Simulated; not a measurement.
Reference: CsCl (Fm-3m), PBEsol, rigid bands (plane waves, PAW, scalar-relativistic); axes and stresses refer to this cell.

```xyz
2
Lattice="0.0000 3.4491 3.4491 3.4491 0.0000 3.4491 3.4491 3.4491 0.0000" Properties=species:S:1:pos:R:3 pbc="T T T"
Cs     0.0000     0.0000     0.0000
Cl     3.4491     3.4491     3.4491
```

The hole conductivity mass comes out as 2.4 mₑ. The Seebeck coefficient, n-type 1e19 cm⁻³ is -189 μV/K and the electron conductivity mass comes out as 0.41 mₑ.

Question: Change: functional r2SCAN on the same cell. What happens to hole conductivity mass, Seebeck coefficient, n-type 1e19 cm⁻³, electron conductivity mass?

Answer: hole conductivity mass increases to 2.5 mₑ; Seebeck coefficient, n-type 1e19 cm⁻³ moves little, to -192 μV/K; electron conductivity mass moves little, to 0.42 mₑ.

Masses are for dilute carriers at 300 K, harmonic means over directions unless an axis is named. Seebeck coefficients are for the stated density at 300 K, with one relaxation time for all states and whether or not that doping can be reached. Spin-orbit coupling is left out unless a row names it. 

CsCl (Fm-3m) is not the form stable at room temperature and pressure; it is a metastable, high-pressure, high- or low-temperature or hypothetical form.
